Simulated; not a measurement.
Structure of liquid or glassy (it is in mid-quench) Si24O48W (periodic cell): The frame is taken from the quench, at a set temperature of 2537 K (mean kinetic temperature of the ramp that ends there 2944 K), run with the CHGNet potential and a short-range wall. O atoms were pushed apart under 1.9 Å during the dynamics, to hinder bonds among them. The volume is set by the preparation, not predicted. It is a model cell: composition and starting density were chosen by hand, and all elements were melted together. Formal charges leave 6 electrons over. Levels lie close to the Fermi energy in this frame, and no moments were tried. The stretch lasted under a few ps.

```xyz
73
Lattice="10.3359 0.0000 0.0000 0.0000 10.3359 0.0000 0.0000 0.0000 10.3359" Properties=species:S:1:pos:R:3 pbc="T T T"
Si     7.8643     8.2434     8.5669
Si     5.2007     8.0266     9.2617
Si     5.3998     2.3930     3.7074
Si     3.3128     3.9697     7.5754
Si     2.9112     3.9913     1.8305
Si     5.1754     4.9184    10.1017
Si     3.4263     8.1888     7.3879
Si     2.1084     0.8943     7.7855
Si     3.3295     4.1965     4.7866
Si     0.8610     0.7074     5.0875
Si     6.8228     7.5980     3.8616
Si     0.1690     3.6530     4.2093
Si     1.2064     1.2111     0.7012
Si     1.4926     6.2373     7.3322
Si    10.0217     8.3539     3.7008
Si     8.6835     5.5294     7.5235
Si     3.6461     0.0643     4.3518
Si     7.5760     1.0402     1.4677
Si     0.1028     4.1370     1.2875
Si     4.3334     8.4767     1.7521
Si     7.5379     4.6753     4.9297
Si     9.5288     9.0353     0.6800
Si     8.3314     3.7362     9.8588
Si     7.1565     9.2493     5.9916
O      3.6988     5.8600     4.7275
O      5.0228     8.2300     7.6499
O      6.5962     9.0050     9.2606
O     10.1774     6.2263     7.2461
O      0.6623     6.9756     3.8465
O      8.2584     6.7114     8.4311
O      4.8796     1.1799     5.0901
O      6.5974     4.0538     9.6457
O      8.2379     9.1612     7.2383
O      9.1023     8.5371     9.6684
O      9.1526     4.6644     4.3403
O      0.1207     3.9026     2.7248
O      2.9834     9.8725     7.2291
O      6.6824     5.7219     4.1010
O      4.0326     3.4720     6.1285
O      0.3775    10.3131     1.1750
O      4.1650     8.7761    10.3026
O      1.6161     5.0370     1.1777
O      5.9465     7.8681     2.2880
O      5.9045     1.7146     2.3887
O     10.2013     2.2897     4.7931
O      0.7172     0.7020     6.8044
O      4.0427     4.8291     0.9347
O      7.9479     2.4138     0.4785
O      2.9690     2.3300     8.2015
O      2.3688     2.4814     1.5169
O     10.3139     9.7637     4.4111
O      2.1800     7.4520     6.4016
O      9.1405     4.9973     0.3866
O      8.1907     9.9344     1.2338
O      1.7608     0.7060     9.5517
O      1.9258     4.7303     7.5601
O      2.5763     7.1096     8.6351
O      4.0214     9.8001     2.7429
O      5.7095     6.5308     9.5046
O      7.5884     5.2814     6.4350
O      4.2221     4.4766     8.8961
O     10.0114     8.0117     1.9152
O      1.6841     4.1459     4.5700
O      9.0360     4.0971     8.3251
O     10.3120     2.5759     0.5722
O      6.4280     7.9011     5.4586
O      4.1891     3.6098     3.4832
O      8.4671     7.9009     4.0081
O      3.0529     7.5080     2.1275
O      6.5883     3.2250     4.4650
O      3.7341     8.9434     4.8121
O      2.2389     0.9456     4.4009
W      2.6887     7.4770     4.0551
```

All values below come from PBE, scalar-relativistic without spin-orbit coupling (plane waves to 420 eV, PAW). Sampling: the zone centre alone; Fermi-Dirac width 0.1 eV; no spin polarisation. One k-point is coarse where levels lie close to the Fermi energy, as here: forces can move by some tenths of an eV/Å on a denser mesh.

Q: What static pressure (without the ions' kinetic part) does the frame have on this sampling and cutoff?

A: -4.50 GPa

Q: List the forces that the calculation returns.

A: 
```json
[
 {"atom": "Si1", "Fx": "2.44", "Fy": "2.02", "Fz": "1.34"},
 {"atom": "Si2", "Fx": "2.04", "Fy": "1.17", "Fz": "2.19"},
 {"atom": "Si3", "Fx": "1.74", "Fy": "-0.92", "Fz": "3.52"},
 {"atom": "Si4", "Fx": "3.02", "Fy": "-4.95", "Fz": "3.98"},
 {"atom": "Si5", "Fx": "-1.50", "Fy": "1.38", "Fz": "-2.89"},
 {"atom": "Si6", "Fx": "2.51", "Fy": "0.53", "Fz": "-3.19"},
 {"atom": "Si7", "Fx": "-5.41", "Fy": "0.90", "Fz": "1.02"},
 {"atom": "Si8", "Fx": "0.82", "Fy": "-0.09", "Fz": "3.94"},
 {"atom": "Si9", "Fx": "0.15", "Fy": "2.56", "Fz": "0.23"},
 {"atom": "Si10", "Fx": "-5.94", "Fy": "1.65", "Fz": "2.05"},
 {"atom": "Si11", "Fx": "0.07", "Fy": "-4.38", "Fz": "-0.67"},
 {"atom": "Si12", "Fx": "-1.61", "Fy": "3.85", "Fz": "2.24"},
 {"atom": "Si13", "Fx": "0.25", "Fy": "5.23", "Fz": "-3.14"},
 {"atom": "Si14", "Fx": "-0.38", "Fy": "3.59", "Fz": "2.94"},
 {"atom": "Si15", "Fx": "-0.40", "Fy": "-3.91", "Fz": "-4.04"},
 {"atom": "Si16", "Fx": "3.14", "Fy": "-2.25", "Fz": "1.55"},
 {"atom": "Si17", "Fx": "4.26", "Fy": "4.44", "Fz": "-2.45"},
 {"atom": "Si18", "Fx": "-0.92", "Fy": "3.84", "Fz": "0.33"},
 {"atom": "Si19", "Fx": "0.68", "Fy": "2.04", "Fz": "-9.23"},
 {"atom": "Si20", "Fx": "0.58", "Fy": "1.33", "Fz": "0.06"},
 {"atom": "Si21", "Fx": "0.29", "Fy": "-1.88", "Fz": "-2.99"},
 {"atom": "Si22", "Fx": "2.01", "Fy": "2.53", "Fz": "7.06"},
 {"atom": "Si23", "Fx": "-1.89", "Fy": "1.84", "Fz": "0.34"},
 {"atom": "Si24", "Fx": "0.32", "Fy": "3.55", "Fz": "-0.71"},
 {"atom": "O25", "Fx": "-1.52", "Fy": "-0.13", "Fz": "0.05"},
 {"atom": "O26", "Fx": "-1.96", "Fy": "-0.53", "Fz": "-1.24"},
 {"atom": "O27", "Fx": "-0.46", "Fy": "-1.70", "Fz": "0.29"},
 {"atom": "O28", "Fx": "2.49", "Fy": "-0.23", "Fz": "-1.30"},
 {"atom": "O29", "Fx": "2.31", "Fy": "2.37", "Fz": "1.58"},
 {"atom": "O30", "Fx": "-2.87", "Fy": "1.08", "Fz": "1.31"},
 {"atom": "O31", "Fx": "-2.29", "Fy": "-0.70", "Fz": "-4.47"},
 {"atom": "O32", "Fx": "0.02", "Fy": "1.48", "Fz": "1.36"},
 {"atom": "O33", "Fx": "-0.40", "Fy": "-1.57", "Fz": "0.37"},
 {"atom": "O34", "Fx": "0.05", "Fy": "-0.71", "Fz": "-3.39"},
 {"atom": "O35", "Fx": "-1.69", "Fy": "-0.69", "Fz": "3.00"},
 {"atom": "O36", "Fx": "-0.18", "Fy": "-1.56", "Fz": "1.67"},
 {"atom": "O37", "Fx": "-0.01", "Fy": "-0.33", "Fz": "1.13"},
 {"atom": "O38", "Fx": "-0.33", "Fy": "4.20", "Fz": "-2.06"},
 {"atom": "O39", "Fx": "-1.79", "Fy": "2.34", "Fz": "-0.10"},
 {"atom": "O40", "Fx": "-1.15", "Fy": "-1.99", "Fz": "0.37"},
 {"atom": "O41", "Fx": "1.08", "Fy": "-0.90", "Fz": "2.82"},
 {"atom": "O42", "Fx": "-0.64", "Fy": "-2.33", "Fz": "0.58"},
 {"atom": "O43", "Fx": "-0.50", "Fy": "0.44", "Fz": "2.09"},
 {"atom": "O44", "Fx": "0.71", "Fy": "-0.94", "Fz": "-1.74"},
 {"atom": "O45", "Fx": "1.14", "Fy": "-6.96", "Fz": "1.83"},
 {"atom": "O46", "Fx": "1.84", "Fy": "0.66", "Fz": "-1.37"},
 {"atom": "O47", "Fx": "1.82", "Fy": "-0.54", "Fz": "1.32"},
 {"atom": "O48", "Fx": "-0.51", "Fy": "-2.07", "Fz": "0.20"},
 {"atom": "O49", "Fx": "-1.08", "Fy": "0.20", "Fz": "-2.78"},
 {"atom": "O50", "Fx": "-0.05", "Fy": "-2.27", "Fz": "-0.14"},
 {"atom": "O51", "Fx": "1.14", "Fy": "1.68", "Fz": "0.82"},
 {"atom": "O52", "Fx": "0.80", "Fy": "-0.12", "Fz": "-2.92"},
 {"atom": "O53", "Fx": "1.33", "Fy": "-3.08", "Fz": "1.66"},
 {"atom": "O54", "Fx": "0.19", "Fy": "-0.84", "Fz": "-0.35"},
 {"atom": "O55", "Fx": "-0.29", "Fy": "-0.01", "Fz": "-1.50"},
 {"atom": "O56", "Fx": "-0.56", "Fy": "-0.40", "Fz": "-1.12"},
 {"atom": "O57", "Fx": "0.24", "Fy": "0.64", "Fz": "-2.46"},
 {"atom": "O58", "Fx": "-0.14", "Fy": "1.50", "Fz": "-1.19"},
 {"atom": "O59", "Fx": "-1.27", "Fy": "-2.04", "Fz": "2.12"},
 {"atom": "O60", "Fx": "-0.87", "Fy": "-0.94", "Fz": "-0.88"},
 {"atom": "O61", "Fx": "-1.97", "Fy": "-0.84", "Fz": "-3.95"},
 {"atom": "O62", "Fx": "-0.87", "Fy": "1.94", "Fz": "0.20"},
 {"atom": "O63", "Fx": "1.83", "Fy": "-0.07", "Fz": "1.09"},
 {"atom": "O64", "Fx": "-1.35", "Fy": "-0.39", "Fz": "0.76"},
 {"atom": "O65", "Fx": "2.60", "Fy": "-0.09", "Fz": "-0.07"},
 {"atom": "O66", "Fx": "-0.98", "Fy": "-0.97", "Fz": "-1.21"},
 {"atom": "O67", "Fx": "-1.14", "Fy": "-0.81", "Fz": "-0.68"},
 {"atom": "O68", "Fx": "-0.91", "Fy": "0.51", "Fz": "-0.35"},
 {"atom": "O69", "Fx": "0.55", "Fy": "-0.03", "Fz": "0.99"},
 {"atom": "O70", "Fx": "1.75", "Fy": "1.62", "Fz": "1.43"},
 {"atom": "O71", "Fx": "-0.56", "Fy": "-4.57", "Fz": "3.49"},
 {"atom": "O72", "Fx": "1.95", "Fy": "-0.43", "Fz": "-0.73"},
 {"atom": "W73", "Fx": "-1.80", "Fy": "-2.90", "Fz": "-0.03"}
]
```
(forces in eV/Å)
